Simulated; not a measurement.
What isotropic strain −1.37 % does to MoS2

The reference is MoS₂ in the 3R-MoS2 type structure (space group R3m, No. 160; a = 3.1754 Å, c = 18.5860 Å (hexagonal axes); layered, stacked along the Cartesian z axis).

Perturbation: the cell is scaled by 0.9863 in all directions, atoms relaxed at fixed cell.

Level of theory: r2SCAN+rVV10 (plane waves to 500 eV, PAW, no spin-orbit coupling), earlier PAW set. k-mesh 12×12×12 (Γ-centred); smearing 0.05 eV (Fermi–Dirac).

* **Volume per atom**: 17.30 Å³ (base 18.03 Å³)
* **Space group**: R3m (No. 160) (base R3m (No. 160))
* **Shortest interatomic distance**: 2.392 Å (base 2.403 Å)
* **Energy relative to the base (free energy F)**: +7.6 meV/atom
* **Pressure (mean of the normal stresses, compression positive)**: 3.45 GPa (base 0.00 GPa)
* **Band gap**: 0.97 eV (base 1.02 eV)
* **Gap character**: indirect, T → Γ–S₀ (56 % along) (base indirect, T → k = (0.167, -1/2, -0.167) in the run's primitive reciprocal basis)
* **Smallest direct gap**: 1.96 eV (base 1.79 eV)
* **Hole mass**: 0.81 mₑ along k, 0.71 mₑ across (at T) (base 0.85 mₑ along k, 0.69 mₑ across (at T))
* **Largest internal atomic displacement**: 0.033 Å

Effective masses come from finite differences of ±0.01 Å⁻¹. Along k means along the line from Γ to the band edge. Stability against distortions was not tested.

The program is a first-principles code.
